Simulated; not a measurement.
## Ru: finite-temperature simulation (300 K)

System: Ru (hcp), cell Ru48, with the crystal as the starting point, held near 2 GPa [in the run: it stayed crystalline; mean temperature 303 K (target 300 K); density 12.23 g/cm³; mean pressure 2.5 GPa against a target of 2].

Method: PBE (plane waves, PAW).

```
Quantity                                                              Value
-----------------  --------------------------------------------------------
number of atoms                                                          48
time step                                     4.0 fs; target pressure 2 GPa
sampled time       6.8 ps (NVE); in preparation the cell's angles were held
plane-wave cutoff                                                    420 eV
k-points                                         one point, (1/4, 1/4, 1/4)
Fermi-Dirac width                                                  0.086 eV
spin                                  not polarised; no spin-orbit coupling
```

| Quantity | Result |
|---|---|
| mean temperature | 303 K |
| mean pressure | 2.49 ± 0.01 GPa |
| volume per atom | 13.7 Å³ |
| density | 12.23 g/cm³ |
| first peak of g(r) | 2.69 Å, height 10.8 |
| first minimum of g(r) | near 3.3 Å (within a stretch where g is nil) |
| coordination of Ru (bonds up to Ru-Ru 3.26 Å) | 12.00 (12-fold 100 %) |
| Ru-Ru-Ru angle | mean 97°, spread 34°, most frequent near 62° |
| state | no diffusion is seen within 6.8 ps, and the crystal keeps its order |
| mean vibrational (phonon) frequency | 6.1 THz |
| list of vibrational (phonon) peaks (above a quarter of the tallest; of peaks within two resolution widths the taller alone) | 5.4, 7.3 THz (resolution 0.5 THz) |

Preparation at the same level, by Langevin dynamics: warm 0.16 ps, with the target taken from 600 K down to 300 K; settle 1.53 ps at 300 K, volume free; hold 0.29 ps at 300 K. The single k-point off the zone centre breaks the cell's symmetry and adds a spurious shear stress. The cell wasn't fully relaxed to the target pressure: the run's mean is 2.5 GPa. A crystal that survives a few picoseconds in a small periodic cell needn't be the stable phase at this temperature. On the run's last frame a denser k-mesh moved the forces by 0.077 eV/Å rms, the static pressure by 0.39 GPa and the free energy by 11 meV/atom, which is about how far such values are converged. Warnings of the run: stress scf threshold loose, symmetry auto disabled.

The run lasts picoseconds, in a cell of about a nanometre.
